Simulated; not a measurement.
Start of a relaxation of bcc V (0 0 1) on rock-salt PbS (0 0 1) (film strained to the substrate, started from cuts of the bulks and a machine-learned relaxation; slabs Pb6S6 and V16, which can lie off the formulas), prepared with a machine-learned potential:

```xyz
28
Lattice="4.2486 0.0000 -0.0057 0.0000 4.2486 0.0318 -1.1020 0.2340 30.0777" Properties=species:S:1:pos:R:3 pbc="T T T"
Pb    -0.0048     0.0520     4.0512
Pb     2.4036     2.6511     1.0208
Pb    -0.0107     0.0749    10.0445
Pb     2.1143     2.1815     7.0864
Pb     0.2732    -0.1259    16.0456
Pb     2.1179     2.2175    12.9624
S      2.0812     2.1012     3.9731
S      0.2732     0.5334    -0.0744
S      2.1143     2.1962    10.2042
S     -0.0154     0.0503     7.0738
S      2.3574     1.9995    16.6153
S     -0.0073     0.0893    13.3679
V      1.3238     0.9167    20.0084
V      3.4626     3.0554    20.0218
V      1.3596     3.0331    18.5349
V      3.4252     0.9685    18.5129
V      1.3251     0.8820    23.0003
V     -0.7986     3.0059    23.0197
V      1.3300     3.0303    21.5241
V     -0.7940     0.9052    21.5115
V      1.3070     0.8242    25.9855
V     -0.8176     2.9482    26.0042
V      1.3171     2.9781    24.5077
V     -0.8068     0.8540    24.4993
V      1.2986     0.7752    28.9683
V     -0.8301     2.9045    28.9879
V      1.2980     2.9212    27.4949
V     -0.8266     0.7972    27.4841
```

Level of theory: PBE (plane waves to 420 eV, PAW). No spin–orbit coupling; the runs are not spin-polarised. Its k-point mesh 7×7×1, Fermi–Dirac width 0.05 eV.

Held fixed: cell quantities a, b, gamma; free forces relaxed under 0.04 eV/Å.

Task: What does it relax into, and how much energy is released?

Result: The energy falls by 2.297 eV, and the end has space group P1.

```xyz
28
Lattice="4.2482 0.0008 0.0611 0.0011 4.2467 -0.1311 -0.6289 -0.9185 29.9297" Properties=species:S:1:pos:R:3 pbc="T T T"
Pb     0.0364    -0.5791     4.1154
Pb     2.1833     3.1918     0.9342
Pb    -0.0546    -0.4109    10.2059
Pb     2.1032     1.6075     6.9489
Pb     1.7427    -0.2856    16.1948
Pb     2.0418     1.8052    13.0319
S      2.1355     1.4781     4.1519
S      0.0775     1.0269    -0.3080
S      2.0324     1.7084    10.2507
S     -0.0207    -0.5569     6.8983
S      3.8492     1.8733    17.4346
S     -0.1316    -0.3357    12.9997
V      1.6956    -0.1801    19.8175
V      3.8153     1.9453    19.8703
V      1.7143     1.9000    18.3132
V      3.8466    -0.2218    18.4111
V      1.6515    -0.0984    22.8443
V     -0.4749     2.0231    22.7198
V      1.6689     1.9861    21.2423
V     -0.4509    -0.1382    21.2814
V      1.6228    -0.0121    25.8138
V     -0.5038     2.1082    25.7117
V      1.6356     2.0638    24.2128
V     -0.4864    -0.0599    24.2757
V      1.5856     0.0965    28.7360
V     -0.5389     2.2067    28.6491
V      1.6024     2.1602    27.2379
V     -0.5185     0.0333    27.1861
```
